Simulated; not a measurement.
Start of a relaxation of Ba(Zr,Hf)O3 alloy cell Ba4HfZr3O12 (perovskite start), prepared with a machine-learned potential:

```yaml
crystal:
  lattice:
    - [4.24224, 4.24274, -0.00004]
    - [-4.24218, 4.24268, 0.00010]
    - [-0.00014, 0.00006, 8.48481]
  atoms:
    - { symbol: Ba, position: [0.99841, 0.99985, 0.00106] }
    - { symbol: Ba, position: [0.99812, 0.00006, 0.50085] }
    - { symbol: Ba, position: [0.49827, 0.49931, 0.00139] }
    - { symbol: Ba, position: [0.49812, 0.50012, 0.50096] }
    - { symbol: Zr, position: [0.49816, 0.99890, 0.25102] }
    - { symbol: Zr, position: [0.49886, 0.99981, 0.75106] }
    - { symbol: Hf, position: [0.99816, 0.49885, 0.25118] }
    - { symbol: Zr, position: [0.99879, 0.49970, 0.75120] }
    - { symbol: O, position: [0.49699, 0.00439, 0.00157] }
    - { symbol: O, position: [0.50069, 0.99573, 0.50092] }
    - { symbol: O, position: [0.00075, 0.49543, 0.00322] }
    - { symbol: O, position: [0.99691, 0.50313, 0.49913] }
    - { symbol: O, position: [0.24293, 0.75056, 0.24967] }
    - { symbol: O, position: [0.24933, 0.74940, 0.75230] }
    - { symbol: O, position: [0.75367, 0.24645, 0.25231] }
    - { symbol: O, position: [0.74932, 0.25013, 0.74960] }
    - { symbol: O, position: [0.24966, 0.25345, 0.25479] }
    - { symbol: O, position: [0.24909, 0.24976, 0.74819] }
    - { symbol: O, position: [0.74618, 0.74244, 0.24806] }
    - { symbol: O, position: [0.74922, 0.74956, 0.75494] }
```

Calculation: PBE (plane waves to 420 eV, PAW). Scalar-relativistic, without spin–orbit coupling. Its k-point mesh 4×4×3, Fermi–Dirac width 0.01 eV.

Held fixed: nothing of the cell; free forces relaxed under 0.03 eV/Å.

Q: What does it relax into, and how much energy is released?

A: The energy falls by 0.041 eV, and the end has space group P-1.

```yaml
crystal:
  lattice:
    - [4.21945, 4.22324, 0.00112]
    - [-4.22050, 4.22429, 0.00041]
    - [0.00071, 0.00154, 8.44126]
  atoms:
    - { symbol: Ba, position: [0.99877, 0.99938, 0.00152] }
    - { symbol: Ba, position: [0.99833, 0.99934, 0.50079] }
    - { symbol: Ba, position: [0.49865, 0.49942, 0.00140] }
    - { symbol: Ba, position: [0.49846, 0.49930, 0.50092] }
    - { symbol: Zr, position: [0.49856, 0.99934, 0.25117] }
    - { symbol: Zr, position: [0.49857, 0.99936, 0.75117] }
    - { symbol: Hf, position: [0.99856, 0.49934, 0.25116] }
    - { symbol: Zr, position: [0.99857, 0.49937, 0.75116] }
    - { symbol: O, position: [0.49115, 0.01536, 0.00134] }
    - { symbol: O, position: [0.50606, 0.98333, 0.50102] }
    - { symbol: O, position: [0.00586, 0.48348, 0.00200] }
    - { symbol: O, position: [0.99135, 0.51523, 0.50035] }
    - { symbol: O, position: [0.24252, 0.75402, 0.24688] }
    - { symbol: O, position: [0.25554, 0.74233, 0.75555] }
    - { symbol: O, position: [0.75467, 0.24468, 0.25548] }
    - { symbol: O, position: [0.74167, 0.25635, 0.74680] }
    - { symbol: O, position: [0.25322, 0.25539, 0.26269] }
    - { symbol: O, position: [0.24163, 0.24246, 0.73945] }
    - { symbol: O, position: [0.74397, 0.74333, 0.23967] }
    - { symbol: O, position: [0.75555, 0.75623, 0.76291] }
```
